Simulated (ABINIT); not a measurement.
Input and output of a self-consistent single point for MgSe (F-43m, 2 atoms in the cell) (ABINIT).

Method of the run: PBEsol, PAW (JTH v2.0 PBE PAW, files made for PBE) (plane waves; ABINIT).

The change in words: lattice scaled by 0.98. Reference geometry:
```
MgSe
1.0
    0.00000     2.96893     2.96893
    2.96893     0.00000     2.96893
    2.96893     2.96893     0.00000
Mg Se
1 1
Direct
  0.00000   0.00000   0.00000
  0.25000   0.25000   0.25000
```

Reference input (self-consistent single point, DFT, PBEsol, plane waves, PAW (JTH v2.0 PBE PAW, files made for PBE)): pseudos = [Mg.GGA_PBE-JTH.xml, Se.GGA_PBE-JTH.xml]; ecut = 544 eV; pawecutdg = 1088 eV; pawxcdev = 0; ixc = -116133; occopt = 3; tsmear = 0.00073499 Ha; ngkpt = 7 7 7; nshiftk = 1; shiftk = 0 0 0; potentials = JTH v2.0 PBE PAW; nband = 13. This run's input differs from it in these lines:

```diff
@@ -3,6 +3,6 @@
 pseudos "Mg.GGA_PBE-JTH.xml, Se.GGA_PBE-JTH.xml"
-acell 7.9343951048 7.9343951048 7.9343951048
+acell 7.7757061337 7.7757061337 7.7757061337
 rprim
         -0.0000000000    0.7071067812    0.7071067812
-         0.7071067812   -0.0000000000    0.7071067812
+         0.7071067812    0.0000000000    0.7071067812
          0.7071067812    0.7071067812   -0.0000000000
```

The program printed (abridged):

```
--- !BeginCycle
solver: {iscf: 17, nstep: 80, nline: 4, wfoptalg: 10, }
tolerances: {tolvrs: 1.00E-11, }
...

     iter   Etot(hartree)      deltaE(h)  residm     nres2
 ETOT  1  -71.476875039719    -7.148E+01 1.016E+01 3.272E+00
 ETOT  2  -73.124689656122    -1.648E+00 1.142E-02 2.364E+00
 ETOT  3  -73.111335763312     1.335E-02 2.241E-03 5.757E-01
 ETOT  4  -73.108721849706     2.614E-03 5.916E-04 3.641E-02
 ETOT  5  -73.108853623458    -1.318E-04 1.162E-04 5.458E-03
   [... 6 lines left out ...]
 ETOT 12  -73.108881507698     8.826E-11 6.259E-06 3.514E-09
 ETOT 13  -73.108881507698     1.847E-13 7.280E-06 8.073E-10
 ETOT 14  -73.108881507697     1.251E-12 2.347E-06 4.046E-11
 ETOT 15  -73.108881507696     5.684E-13 2.660E-06 4.912E-13
 At SCF step   15       nres2   =  4.91E-13 < tolvrs=  1.00E-11 =>converged.

 Cartesian components of stress tensor (hartree/bohr^3)
  sigma(1 1)= -1.08526595E-04  sigma(3 2)=  0.00000000E+00
  sigma(2 2)= -1.08526595E-04  sigma(3 1)=  0.00000000E+00
  sigma(3 3)= -1.08526595E-04  sigma(2 1)=  0.00000000E+00

 ----iterations are completed or convergence reached----

 reduced coordinates (array xred) for    2 atoms
       0.000000000000      0.000000000000      0.000000000000
       0.250000000000      0.250000000000      0.250000000000
 cartesian forces (eV/Angstrom) at end:
    1     -0.00000000000000    -0.00000000000000     0.00000000000000
    2      0.00000000000000     0.00000000000000    -0.00000000000000
 frms,max,avg= 9.4182355E-30 1.4755539E-29   0.000E+00  0.000E+00  0.000E+00 e/A
   [... lines left out ...]
 Fermi (or HOMO) energy (hartree) =   0.06315   Average Vxc (hartree)=  -0.31962
   [... lines left out ...]
'-kT*entropy'       :  5.01759553343240E-16
total_energy        : -7.31088815285973E+01
total_energy_eV     : -1.98939383884992E+03
...

-Cartesian components of stress tensor (GPa)         [Pressure=  3.1930E+00 GPa]
- sigma(1 1)= -3.19296213E+00  sigma(3 2)=  0.00000000E+00
- sigma(2 2)= -3.19296213E+00  sigma(3 1)=  0.00000000E+00
- sigma(3 3)= -3.19296213E+00  sigma(2 1)=  0.00000000E+00

 Calculation completed.
```

The run converged in 15 iterations. Against the reference run the free energy goes up by 15.1 meV/atom, the pressure goes from -0.09 to 3.19 GPa and the gap on the mesh goes from 2.525 to 2.788 eV.

The starting cell comes from a database of computed structures (which also holds hypothetical and non-ambient phases and stackings), without a prior relaxation at this level. For this run, on top of that: lattice scaled by 0.98. The potentials were made for another functional than the one used. With a pressure of about 3 GPa the cell is away from its equilibrium volume at this level.
